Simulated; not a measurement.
**Rh: energy against strain**

Rh (fcc, Fm-3m, 14.068 Å³/atom at rest, cube axes along x, y and z) under a strain ε along a cube axis (axis z), the other axes held. PBE in a plane-wave DFT program (PAW, default set), 420 eV, 29×29×29 Γ-centred mesh, Fermi-Dirac smearing 0.10 eV; ions are relaxed within the symmetry of each cell.

Here s stands for strain and y for E less E0.

```csv
strain (%),E less E0 (meV/atom)
-1.50,3.54
-1.00,1.41
-0.50,0.24
0.00,0.00
0.50,0.66
1.00,2.19
1.50,4.56
3.00,?
```

Problem. Using a parabola, estimate the missing y at s = 3.00 from the other rows, showing the fit.

Solution. Least squares gives y = 0.000 + 0.3600·s + 1.8000·s². Residuals (row less fit): 0.030, -0.030, -0.030, 0.000, 0.030, 0.030, -0.030; standard error 0.037 (degrees of freedom: 4). Twice the quadratic coefficient over the volume, 2 × 1.8000 meV × 10⁴ × 0.1602 / 14.068 Å³, is the elastic constant C11 = 410 ± 4 GPa. At the withheld row, y = 0.000 + 0.3600 × 3.0 + 1.8000 × 3.0² = 17.280 meV/atom. The calculation gives 16.44 meV/atom, 0.840 meV/atom below the prediction (5.1 % of the range of y in the table). The row lies outside the fitted rows, so this is an extrapolation. From the scatter of the fitted rows alone, a prediction at this place has a standard error of 0.140 meV/atom, so the miss is 6.0 times that.

One order more, fitted to all 13 runs of the series, follows each within 0.01, so the miss is the next term of a smooth law. In a metal these values are sensitive to mesh and smearing; energies are taken to zero smearing, stresses follow the free energy. Rows are the converged runs of the series near zero and its far end; series whose fitted rows scatter by over a few per cent of the range, as at a crossing or softening among them, aren't shown in this form. Most that stay on the fit to the last digits aren't either.
